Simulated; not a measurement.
We look at the energy of one form of CrPbO3 over another. The value is E(A) − E(B), in meV per atom.

A: CrPbO3 (P1), 40 atoms in the cell, strained: lattice held at the given values; this is a cell whose start was taken from, or built on, an entry of a structure database, and that this text hasn't matched to a measured one; spin state with r2SCAN: large moments up on 3 and down on 3 Cr atoms, a smaller one of 0.7 μB on the first Cr, net moment 0.0 μB a cell, k-point mesh 3×3×3 on the run's own vectors.
```yaml
crystal:
  lattice:
    - [8.10831, 0.00000, 0.00000]
    - [0.00000, 8.10831, 0.00000]
    - [0.00000, 0.00000, 8.10831]
  atoms:
    - { symbol: Cr, position: [0.06324, 0.95545, 0.01608] }
    - { symbol: Pb, position: [0.28604, 0.22222, 0.26293] }
    - { symbol: O, position: [0.99650, 0.01593, 0.21684] }
    - { symbol: O, position: [0.27672, 0.00706, 0.01966] }
    - { symbol: O, position: [0.01470, 0.30512, 0.99910] }
    - { symbol: Cr, position: [0.99730, 0.99534, 0.45756] }
    - { symbol: Pb, position: [0.23128, 0.24060, 0.69537] }
    - { symbol: O, position: [0.99981, 0.01850, 0.83427] }
    - { symbol: O, position: [0.23984, 0.01742, 0.49529] }
    - { symbol: O, position: [0.99468, 0.24856, 0.51114] }
    - { symbol: Cr, position: [0.98490, 0.49852, 0.02063] }
    - { symbol: Pb, position: [0.27719, 0.70238, 0.27223] }
    - { symbol: O, position: [0.00029, 0.51866, 0.24131] }
    - { symbol: O, position: [0.26919, 0.51507, 0.98902] }
    - { symbol: O, position: [0.03922, 0.74880, 0.00872] }
    - { symbol: Cr, position: [0.99433, 0.49795, 0.49115] }
    - { symbol: Pb, position: [0.22195, 0.71291, 0.71002] }
    - { symbol: O, position: [0.99530, 0.52487, 0.73918] }
    - { symbol: O, position: [0.24563, 0.49957, 0.50633] }
    - { symbol: O, position: [0.99988, 0.75947, 0.49964] }
    - { symbol: Cr, position: [0.49672, 0.94845, 0.96265] }
    - { symbol: Pb, position: [0.72091, 0.20328, 0.24440] }
    - { symbol: O, position: [0.49626, 0.03067, 0.27018] }
    - { symbol: O, position: [0.68345, 0.00953, 0.00647] }
    - { symbol: O, position: [0.52216, 0.30322, 0.99400] }
    - { symbol: Cr, position: [0.49488, 0.99206, 0.50234] }
    - { symbol: Pb, position: [0.75544, 0.23767, 0.69356] }
    - { symbol: O, position: [0.47998, 0.97199, 0.75607] }
    - { symbol: O, position: [0.75115, 0.01490, 0.49786] }
    - { symbol: O, position: [0.49355, 0.25017, 0.52707] }
    - { symbol: Cr, position: [0.47587, 0.49721, 0.97131] }
    - { symbol: Pb, position: [0.71821, 0.70187, 0.26357] }
    - { symbol: O, position: [0.49535, 0.49922, 0.26202] }
    - { symbol: O, position: [0.77707, 0.53815, 0.00393] }
    - { symbol: O, position: [0.49906, 0.74204, 0.02128] }
    - { symbol: Cr, position: [0.49752, 0.49718, 0.50548] }
    - { symbol: Pb, position: [0.77158, 0.71145, 0.72106] }
    - { symbol: O, position: [0.50286, 0.52716, 0.75731] }
    - { symbol: O, position: [0.74641, 0.50661, 0.50655] }
    - { symbol: O, position: [0.49354, 0.74867, 0.48236] }
```
Directions of the spins with r2SCAN, in the order of the atoms (0 for none or a small one): 0 0 0 0 0 - 0 0 0 0 - 0 0 0 0 + 0 0 0 0 0 0 0 0 0 + 0 0 0 0 + 0 0 0 0 - 0 0 0 0.

B: CrPbO3 (cubic perovskite, Pm-3m), 5 atoms in the cell; this is a cell whose start was taken from, or built on, an entry of a structure database, and that this text hasn't matched to a measured one; metallic (partly filled levels) with r2SCAN; spin state with r2SCAN: net moment 2.0 μB a cell, k-point mesh 10×10×10 on the run's own vectors.
```
CELL_PARAMETERS angstrom
      3.84845     0.00000     0.00000
      0.00000     3.84845     0.00000
      0.00000     0.00000     3.84845
ATOMIC_POSITIONS crystal
  Cr 0.00000 0.00000 0.00000
  Pb 0.50000 0.50000 0.50000
  O  0.00000 0.00000 0.50000
  O  0.50000 0.00000 0.00000
  O  0.00000 0.50000 0.00000
```

Plane-wave PAW calculations with the program, its default PAW set, cutoff 500 eV. The structures are at rest with r2SCAN: A within its held lattice, which is wider than twice B's edge, and B with its lattice relaxed too. Part of the difference is thus A's strain. Neutral cells; Fermi-Dirac smearing of at most 0.05 eV in the solids, energies taken to zero width. Larger cells are relaxed on a coarser mesh till forces fall under 0.03 eV/Å, which some starts already meet. A dispersion term (D3(BJ), or D4 for r2SCAN) was computed beside these levels and is taken off wherever the name lacks it. The PAW files were made for PBE and serve at the other functionals too. Space groups of crystals are read within 0.01 Å. Static lattices, no vibrational contributions. No structure search was made; lower ones may exist. The runs are scalar-relativistic, without spin-orbit coupling. The d electrons get no Hubbard U. Spin states are those reached from the starting moments, not proven ground states. Where moments are parallel, another order may lie lower. No phonons were computed, so the higher form may be unstable once its symmetry is let go. The spin orders are those of the cells' starts and needn't be alike or lowest, so part of the difference is magnetic.

Task: What is the computed value (r2SCAN)?

Result: 49 meV/atom for A less B, so CrPbO3 (cubic perovskite, Pm-3m) (B) lies lower than A at A's held, stretched lattice.
